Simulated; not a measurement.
Nb2O5 (C2/m, No. 12, 7 atoms in the cell; start mp-1595) was calculated with LDA (PAW).

Settings: plane-wave cutoff 520 eV, 10×10×8 k mesh (along the axes of the cell as run), Fermi–Dirac smearing 0.01 eV, no spin polarisation, scalar-relativistic PAW data made under PBE.

Cell (relaxed at this level):

Space group C2/m (No. 12); a = 12.807 Å, b = 3.795 Å, c = 3.906 Å, α = γ = 90.00°, β = 90.60°

```csv
atom,site,symmetry,x,y,z
Nb,4i,m,0.1467,0.0000,0.0570
O,4i,m,0.1497,0.0000,0.5157
O,2a,2/m,0.0000,0.0000,0.0000
O,4i,m,0.1851,0.5000,0.0037
```
(The calculation used a cell of 7 atoms; values per cell refer to that cell.)

**Question.** Give the computed band gap, smallest direct gap on the k points sampled and direct gap at Γ.

**Answer.** 
- band gap = 2.05 eV
- smallest direct gap on the k points sampled = 2.80 eV
- direct gap at Γ = 2.99 eV

Spin–orbit coupling is not included.

The computed numbers hold no vibrational or temperature effects.

Cost on a shared machine: very roughly 70 core-seconds.

A start named mp-… is a Materials Project structure, which need not be a measured phase.

The program is a first-principles code.
